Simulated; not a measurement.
```yaml
crystal:
  lattice:
    - [4.23909, 0.00000, 0.00000]
    - [-2.11954, 3.67116, 0.00000]
    - [0.00000, 0.00000, 59.36562]
  atoms:
    - { symbol: Be, position: [0.00000, 0.00000, 0.99652] }
    - { symbol: Te, position: [0.00000, 0.00000, 0.03756] }
    - { symbol: Be, position: [0.33333, 0.66667, 0.05015] }
    - { symbol: Te, position: [0.33333, 0.66667, 0.09145] }
    - { symbol: Be, position: [0.66667, 0.33333, 0.10414] }
    - { symbol: Te, position: [0.66667, 0.33333, 0.14542] }
    - { symbol: Be, position: [0.00000, 0.00000, 0.15811] }
    - { symbol: Te, position: [0.00000, 0.00000, 0.19938] }
    - { symbol: Be, position: [0.33333, 0.66667, 0.21206] }
    - { symbol: Te, position: [0.33333, 0.66667, 0.25333] }
    - { symbol: Be, position: [0.66667, 0.33333, 0.26601] }
    - { symbol: Te, position: [0.66667, 0.33333, 0.30727] }
    - { symbol: Be, position: [0.00000, 0.00000, 0.31995] }
    - { symbol: Te, position: [0.00000, 0.00000, 0.36120] }
    - { symbol: Be, position: [0.33333, 0.66667, 0.37387] }
    - { symbol: Te, position: [0.33333, 0.66667, 0.41512] }
    - { symbol: Be, position: [0.66667, 0.33333, 0.42779] }
    - { symbol: Te, position: [0.66667, 0.33333, 0.46904] }
    - { symbol: Be, position: [0.00000, 0.00000, 0.48170] }
    - { symbol: Te, position: [0.00000, 0.00000, 0.52296] }
    - { symbol: Be, position: [0.33333, 0.66667, 0.53562] }
    - { symbol: Te, position: [0.33333, 0.66667, 0.57689] }
    - { symbol: Be, position: [0.66667, 0.33333, 0.58946] }
    - { symbol: Te, position: [0.66667, 0.33333, 0.63065] }
    - { symbol: Mg, position: [0.00000, 0.00000, 0.65079] }
    - { symbol: Se, position: [0.00000, 0.00000, 0.69427] }
    - { symbol: Mg, position: [0.33333, 0.66667, 0.70908] }
    - { symbol: Se, position: [0.33333, 0.66667, 0.75260] }
    - { symbol: Mg, position: [0.66667, 0.33333, 0.76744] }
    - { symbol: Se, position: [0.66667, 0.33333, 0.81096] }
    - { symbol: Mg, position: [0.00000, 0.00000, 0.82580] }
    - { symbol: Se, position: [0.00000, 0.00000, 0.86934] }
    - { symbol: Mg, position: [0.33333, 0.66667, 0.88419] }
    - { symbol: Se, position: [0.33333, 0.66667, 0.92774] }
    - { symbol: Mg, position: [0.66667, 0.33333, 0.94256] }
    - { symbol: Se, position: [0.66667, 0.33333, 0.98637] }
```

Levels used, each named beside its values: PBE (plane waves to 420 eV, PAW); r2SCAN (plane waves to 500 eV, PAW); HSE06 (plane waves to 420 eV, PAW). Geometries and values that name no level are of the first. Scalar-relativistic, without spin–orbit coupling; with elements this heavy it can move edges by tenths of an eV. Its k-point mesh 9×9×1, Fermi–Dirac width 0.01 eV. HSE06 ran on meshes of its own (6×6×2); its edges and gaps are taken over the mesh and over extra points off it, mostly where PBE has its edges.

Q: This cell holds two materials in layers. Name them, and give its gap and band alignment.

A: A (111) superlattice of 12 double layers of BeTe and 6 of MgSe (both in the zinc blende type), in-plane lattice that of MgSe; the cell holds Be12Te12Mg6Se6 (MgSe held in this type, which need not be the stable form). Offsets are the edge of MgSe less that of BeTe.
- strain of bulk BeTe held on this lattice, in plane and along the normal: +5.85 %, then -2.07 %
- PBE gap of the superlattice over the mesh and listed points off it: 1.45 eV
- slope of the mean potential energy in BeTe: -0.7 MV/cm × e
- slope of the mean potential energy in MgSe: +3.4 MV/cm × e
- r2SCAN gap of the superlattice over the mesh and listed points off it: 1.93 eV
- valence offset, MgSe less BeTe (PBE): -1.38 eV
- valence offset, MgSe less BeTe (HSE06 edges on the PBE line-up): -1.58 eV
- conduction offset, MgSe less BeTe (HSE06 edges on the PBE line-up): -0.61 eV
- alignment (HSE06 edges on the PBE line-up): type II (staggered)
